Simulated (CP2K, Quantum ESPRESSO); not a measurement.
A Quantum ESPRESSO input for a self-consistent single point of SrClF (P4/nmm, 6 atoms in the cell) (DFT, LDA (PZ), plane waves, GBRV 1.5 ultrasoft (LDA) pseudopotentials):

```fortran
&CONTROL
 calculation = 'scf',
 prefix = 'pwscf',
 outdir = './out',
 pseudo_dir = './',
 tprnfor = .true.,
 tstress = .true.,
/
&SYSTEM
 ibrav = 0,
 nat = 6,
 ntyp = 3,
 ecutwfc = 40,
 ecutrho = 200,
 occupations = 'smearing',
 smearing = 'fermi-dirac',
 degauss = 0.000734986,
/
&ELECTRONS
 conv_thr = 1e-8,
 mixing_beta = 0.4,
/
ATOMIC_SPECIES
Sr    87.6200  sr_lda_v1.uspp.F.UPF
Cl    35.4500  cl_lda_v1.4.uspp.F.UPF
F     18.9984  f_lda_v1.4.uspp.F.UPF
ATOMIC_POSITIONS {angstrom}
Sr    0.000000000    2.064815000    5.577799695
Sr    2.064815000    0.000000000    1.398810305
Cl    2.064815000    0.000000000    4.499215789
Cl    0.000000000    2.064815000    2.477394211
F     2.064815000    2.064815000    0.000000000
F     0.000000000    0.000000000    0.000000000
K_POINTS {automatic}
7 7 4  0 0 0
CELL_PARAMETERS {angstrom}
   4.129630000     0.000000000     0.000000000
   0.000000000     4.129630000     0.000000000
   0.000000000     0.000000000     6.976610000
```

Q: Write the same calculation as an input for CP2K.

A: This is the input that was run; spellings and numerical settings could be chosen otherwise.

```
&GLOBAL
  PROJECT srclf
  RUN_TYPE ENERGY_FORCE
  PRINT_LEVEL MEDIUM
&END GLOBAL
&FORCE_EVAL
  METHOD Quickstep
  STRESS_TENSOR ANALYTICAL
  &DFT
    BASIS_SET_FILE_NAME BASIS_MOLOPT
    POTENTIAL_FILE_NAME GTH_POTENTIALS
    &QS
      METHOD GPW
      EPS_DEFAULT 1E-10
    &END QS
    &MGRID
      CUTOFF 550
      REL_CUTOFF 40
      NGRIDS 5
    &END MGRID
    &SCF
      SCF_GUESS ATOMIC
      EPS_SCF 1E-6
      MAX_SCF 100
      ADDED_MOS 9
      &DIAGONALIZATION
        ALGORITHM STANDARD
      &END DIAGONALIZATION
      &MIXING
        METHOD BROYDEN_MIXING
        ALPHA 0.3
        NBUFFER 8
      &END MIXING
      &SMEAR ON
        METHOD FERMI_DIRAC
        ELECTRONIC_TEMPERATURE [K] 116.05
      &END SMEAR
    &END SCF
    &KPOINTS
      SCHEME MONKHORST-PACK 7 7 4
      GAMMA_CENTERED T
    &END KPOINTS
    &XC
      &XC_FUNCTIONAL PADE
      &END XC_FUNCTIONAL
    &END XC
    &PRINT
      &MO
        EIGENVALUES T
        OCCUPATION_NUMBERS T
        NDIGITS 8
        FILENAME mo
        &EACH
          QS_SCF 0
        &END EACH
        ADD_LAST NUMERIC
      &END MO
      &MULLIKEN ON
      &END MULLIKEN
    &END PRINT
  &END DFT
  &SUBSYS
    &CELL
      ABC 4.12963000 4.12963000 6.97661000
      ALPHA_BETA_GAMMA 90.00000000 90.00000000 90.00000000
      PERIODIC XYZ
    &END CELL
    &COORD
      Sr       0.00000000     2.06481500     5.57779969
      Sr       2.06481500     0.00000000     1.39881031
      Cl       2.06481500     0.00000000     4.49921579
      Cl       0.00000000     2.06481500     2.47739421
      F        2.06481500     2.06481500     0.00000000
      F        0.00000000     0.00000000     0.00000000
    &END COORD
    &KIND Sr
      BASIS_SET DZVP-MOLOPT-SR-GTH-q10
      POTENTIAL GTH-PADE-q10
    &END KIND
    &KIND Cl
      BASIS_SET DZVP-MOLOPT-SR-GTH-q7
      POTENTIAL GTH-PADE-q7
    &END KIND
    &KIND F
      BASIS_SET DZVP-MOLOPT-SR-GTH-q7
      POTENTIAL GTH-PADE-q7
    &END KIND
  &END SUBSYS
  &PRINT
    &FORCES ON
    &END FORCES
    &STRESS_TENSOR ON
    &END STRESS_TENSOR
  &END PRINT
&END FORCE_EVAL
```

Basis settings and potentials, where a program has them, do not carry over. This input uses DFT LDA (Pade form), GPW, DZVP-MOLOPT-SR-GTH basis, GTH-PADE potentials (GTH_POTENTIALS). LDA parametrisations can differ slightly between programs.

The starting cell comes from a database of computed structures (which also holds hypothetical and non-ambient phases and stackings), without a prior relaxation at this level.
